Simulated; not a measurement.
WO3 (ideal cubic perovskite, Pm-3m; the room-temperature phase is distorted and has a wider gap), PBEsol with spin-orbit coupling, rigid bands: Condition of this run: hydrostatic pressure -2 GPa (the target of the relaxation). band gap 0.39 eV, N_c = 7.46e18 cm⁻³ and N_v = 6.83e20 cm⁻³ at 300 K, conductivity masses of 0.263 mₑ (electrons) and 2.00 mₑ (holes). Take k_BT = 0.02585 eV.

What thermal injection velocity √(2k_BT/πm) limits a ballistic channel?

1.05e7 cm/s for electrons and 3.80e6 cm/s for holes, a ratio of √(m_h/m_e) = 2.76, for dilute carriers.

Find the intrinsic carrier density and the intrinsic Fermi level.

n_i = √(N_c N_v) exp(−E_g/2k_BT) = 7.14e19 × exp(−7.54) = 3.8e16 cm⁻³. The level lies (k_BT/2) ln(N_v/N_c) = 58 meV from mid-gap (positive towards the conduction band). Each 0.1 eV added to the gap lowers n_i by a factor of 6.9.

Rigid, parabolic bands with the computed gap; masses take one relaxation time for all states.
